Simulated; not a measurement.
# Response to strain in C

The reference is C in the diamond structure (space group Fd-3m, No. 227; a = 3.572 Å). Axes: x, y, z lie along the cube axes.

Strains are applied to the cell and any free atomic positions relax; under biaxial strain the out-of-plane vector relaxes too.

Computed with PBE/PAW, no spin-orbit coupling.

Notes on the quantities. pressure: mean of the normal stresses, compression positive.

| change | pressure | band gap | smallest direct gap |
|---|---|---|---|
| base | 0.00 GPa | 4.13 eV | 5.58 eV |
| biaxial strain −2.50 %, plane normal [111], relaxed out of plane | 23.03 GPa | 4.15 eV | 5.09 eV |
| biaxial strain −2.08 %, plane normal [111], relaxed out of plane | 18.79 GPa | … | 5.19 eV |
| biaxial strain −0.42 %, plane normal [111], relaxed out of plane | 3.52 GPa | 4.14 eV | 5.51 eV |
| biaxial strain +0.42 %, plane normal [111], relaxed out of plane | -3.38 GPa | 4.11 eV | 5.51 eV |
| biaxial strain +0.83 %, plane normal [111], relaxed out of plane | -6.55 GPa | 4.08 eV | 5.44 eV |
| biaxial strain +1.25 %, plane normal [111], relaxed out of plane | -9.68 GPa | 4.06 eV | 5.38 eV |
| biaxial strain +1.67 %, plane normal [111], relaxed out of plane | -12.68 GPa | 4.04 eV | … |
| biaxial strain +2.08 %, plane normal [111], relaxed out of plane | -15.49 GPa | 4.02 eV | 5.26 eV |
| biaxial strain +2.50 %, plane normal [111], relaxed out of plane | -18.26 GPa | 3.99 eV | 5.20 eV |

**Question.** Complete the table.

**Answer.** 
- biaxial strain −2.08 %, plane normal [111], relaxed out of plane, band gap: 4.16 eV
- biaxial strain +1.67 %, plane normal [111], relaxed out of plane, smallest direct gap: 5.32 eV

No phonon test of stability was made.
